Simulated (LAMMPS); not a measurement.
One boundary with several potentials: a symmetric tilt boundary about [001] in Si (diamond structure), boundary plane (320) of one grain on (3-20) of the other, Σ13.

The levels:
- MEAM AlSiMgCuFe.meam: classical force field (static), pair style meam, file AlSiMgCuFe.meam (LAMMPS); Jelinek, Groh, Horstemeyer, Houze, Kim, Wagner, Moitra and Baskes, Phys Rev B, 85, 245102 (2012)
- MEAM Si_2.meam.spline: classical force field (static), pair style meam/spline, file Si_2.meam.spline (LAMMPS); Du, Lenosky, Hennig, Goedecker, Wilkins, Phys Stat Sol, 248, 2050 (2011)
- Si.edip: classical force field (static), pair style edip, file Si.edip (LAMMPS); Justo, Bazant, Kaxiras, Bulatov and Yip, Phys Rev B, 58, 2539 (1998)
- Si.sw: classical force field (static), pair style sw, file Si.sw (LAMMPS); Stillinger and Weber,  Phys Rev B, 31, 5262, (1985)
- Si.tersoff: classical force field (static), pair style tersoff, file Si.tersoff (LAMMPS); Tersoff, Phys Rev B, 37, 6991 (1988)
- Si.tersoff.mod: classical force field (static), pair style tersoff/mod, file Si.tersoff.mod (LAMMPS); Kumagai, Izumi, Hara and Sakai, Comp Mat Sci, 39, 457 (2007)
- Si.tersoff.modc: classical force field (static), pair style tersoff/mod/c, file Si.tersoff.modc (LAMMPS)
- SiC_Erhart-Albe.tersoff: classical force field (static), pair style tersoff, file SiC_Erhart-Albe.tersoff (LAMMPS); Erhart and Albe, Phys Rev B, 71, 035211 (2005)

```tsv
potential	energy	excess volume	lattice constant
Si.edip	0.830 J/m²	0.07 Å	5.430 Å
MEAM AlSiMgCuFe.meam	0.979 J/m²	0.20 Å	5.431 Å
MEAM Si_2.meam.spline	0.637 J/m²	-0.25 Å	5.431 Å
Si.sw	0.760 J/m²	0.03 Å	5.431 Å
Si.tersoff	0.264 J/m²	-0.06 Å	5.431 Å
Si.tersoff.mod	0.785 J/m²	0.01 Å	5.429 Å
Si.tersoff.modc	0.860 J/m²	0.02 Å	5.434 Å
SiC_Erhart-Albe.tersoff	0.901 J/m²	0.07 Å	5.429 Å
```

Caution (rows Si.edip; Si.tersoff.mod; SiC_Erhart-Albe.tersoff): the lowest energy was reached by under three starts, so a lower structure may have been missed.
